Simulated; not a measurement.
Functionals compared on a constructed model of the (111) surface of fcc Al, a pseudomorphic layer of Re in the host's stacking (bottom of the slab: a bare face, its two planes held), in the program (plane waves, PAW). The structure was relaxed with PBE; the other rows are single points on it. Cutoff 420 eV.

Model: 7-atom slab, 14.0 Å thick at the start with caps and adatoms (thin: gaps and levels are the slab's own), 15x15x1 mesh, Fermi-Dirac 0.1 eV, dipole correction, 2 atoms held, the rest relaxed; symmetry of the start imposed; no spin, no spin-orbit, no U. In PBE it is, or lies within 0.01 eV a 1x1 cell of, the lowest of the 2 structures of its composition computed so far; subsurface sites and larger cells were not tried. These notes are the PBE run's.

```csv
functional,work function of the top face (eV),rough cost of the single point
PBE,5.36,–
RPBE,(withheld),about 6 core-seconds (a rough figure)
```

Q: What belongs in the gaps?

A: 
- RPBE, work function of the top face (eV): 5.23

The program is a quantum-chemistry and plane-wave code.
